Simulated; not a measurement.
Worked example: self-consistent single point of Hf₂Al₃Au (P1, 6 atoms in the cell) in the unnamed code.

Method of the run: PBEsol with spin-orbit coupling, PAW files made with PBE (plane waves; the unnamed code).

```yaml
crystal:
  lattice:
    - [2.64712, 1.52832, 4.24390]
    - [-2.64712, 1.52832, 4.24390]
    - [0.00000, -3.05663, 4.24390]
  atoms:
    - { symbol: Hf, position: [0.36873, 0.38882, 0.36780] }
    - { symbol: Hf, position: [0.61972, 0.61777, 0.63432] }
    - { symbol: Al, position: [0.46640, 0.01534, 0.00743] }
    - { symbol: Al, position: [0.01212, 0.49087, 0.00192] }
    - { symbol: Al, position: [0.02044, 0.97366, 0.51796] }
    - { symbol: Au, position: [0.01258, 0.01354, 0.97057] }
```

Reference input (self-consistent single point, DFT, PBEsol, plane waves, PAW files made with PBE): basis.ecutwfc = 420 eV; kpoints.mp_grid.grid = 4 4 4; hamiltonian.xc = pbesol; hamiltonian.pseudopotentials = {kind: paw} (the program's default PAW files); scf.occupations.method = gaussian; scf.occupations.width = 0.2 eV. This run's input differs from it in these lines:

Unnamed-code input:
```diff
@@ -22,3 +22,6 @@
     paw: { folder: ./paw }
-    kind: paw
+    kind: paw_fr
+magnetization:
+  noncollinear: true
+  spin_orbit: true
 scf:
```

Output (repeated stretches shortened):

```
SCF iter   1: F=—  HF=-45894.486671 eV  |F-HF|=—  |Δ(HF+E_count)|=         —  Δρ=3.81e-1  dr2=3.69e2  dr2_m=0.00e0 (ungated)  ethr=3.10e-3  |M|=0.00e0 ∫|m|=0.00e0 μB  |m|>n=0.0e0 m-floor=0.0e0 τ_xc=0.0e0  β_m=0.30  ⟨swp⟩=5.7  Hψ=14740  notcnv=0
all-band conjugate gradients solve this SCF's bands
preconditioner: auto → Kerker (q_TF=auto, 2.616 Å⁻¹)
spin=Noncollinear: Kerker preconditioning applied to the charge; magnetization (m_x, m_y, m_z) channels mix plain (no charge-response kernel on spin).
   [... lines left out ...]
SCF iter  11: F=—  HF=-45856.410990 eV  |F-HF|=—  |Δ(HF+E_count)|=   2.99e-7  Δρ=1.21e-5  dr2=1.92e-7  dr2_m=0.00e0 (ungated)  ethr=2.78e-9  |M|=0.00e0 ∫|m|=0.00e0 μB  |m|>n=0.0e0 m-floor=0.0e0 τ_xc=0.0e0  β_m=0.85  ⟨swp⟩=2.1  Hψ=5950  notcnv=0  defer=273
SCF iter  12: F=-45856.410990 eV  HF=-45856.410990 eV  |F-HF|=1.82e-8  |Δ(HF+E_count)|=   6.54e-8  Δρ=3.72e-6  dr2=2.67e-8  dr2_m=0.00e0 (ungated)  ethr=1.25e-10  |M|=0.00e0 ∫|m|=0.00e0 μB  |m|>n=0.0e0 m-floor=0.0e0 τ_xc=0.0e0  ⟨swp⟩=13.1  Hψ=18386  notcnv=0
SCF 1 converged in 12 iterations: F = -45856.410990 eV  dr2 = 2.67e-8
Magnetization: |M| = 0.0000 μB,  M = (+0.0000, +0.0000, +0.0000) μB
Absolute magnetization: 0.0000 μB (∫|m|)
  site 0: m = (+0.0000, +0.0000, +0.0000) μB, |m| = 0.0000 μB  (R = 1.22 Å)
  site 1: m = (+0.0000, +0.0000, +0.0000) μB, |m| = 0.0000 μB  (R = 1.22 Å)
  site 2: m = (+0.0000, +0.0000, +0.0000) μB, |m| = 0.0000 μB  (R = 1.02 Å)
  site 3: m = (+0.0000, +0.0000, +0.0000) μB, |m| = 0.0000 μB  (R = 1.02 Å)
  site 4: m = (+0.0000, +0.0000, +0.0000) μB, |m| = 0.0000 μB  (R = 1.01 Å)
  site 5: m = (+0.0000, +0.0000, +0.0000) μB, |m| = 0.0000 μB  (R = 1.01 Å)
Free energy (F): -45856.410990 eV
Internal energy: -45856.336626 eV  (E = F + TS)
E sigma→0 (E₀):  -45856.373808 eV
Entropy (-TS):   -0.074365 eV (-12.394 meV/atom)
Fermi energy:    15.005869 eV
   [... lines left out ...]
  atom   6  Au    -0.43756839    -1.32303098    -0.02812800
--- Stress (GPa, compression-positive) ---
        0.854281      -0.230177       0.178980
       -0.230177      -0.324947      -0.486301
        0.178980      -0.486301       0.440386
  P = ⅓ Tr σ = 0.3232 GPa (3.232 kbar)
  The stress holds the Pulay correction. Without it, at fixed plane waves, as pw.x and ABINIT print it: P = 0.2332 GPa
```

The run converged in 12 iterations. Against the reference run the pressure goes from 0.92 to 0.32 GPa and the largest force moves little (2.362 to 2.356 eV/Å).

The starting cell comes from a database of computed structures (which also holds hypothetical and non-ambient phases and stackings), without a prior relaxation at this level. Its atoms were displaced at random from the sites of space group no. 166. Forces in this geometry exceed 1 eV/Å. The unnamed code's pressure includes its estimate of the finite-basis (Pulay) stress.

Cost on one core of a shared machine: roughly 60 s.
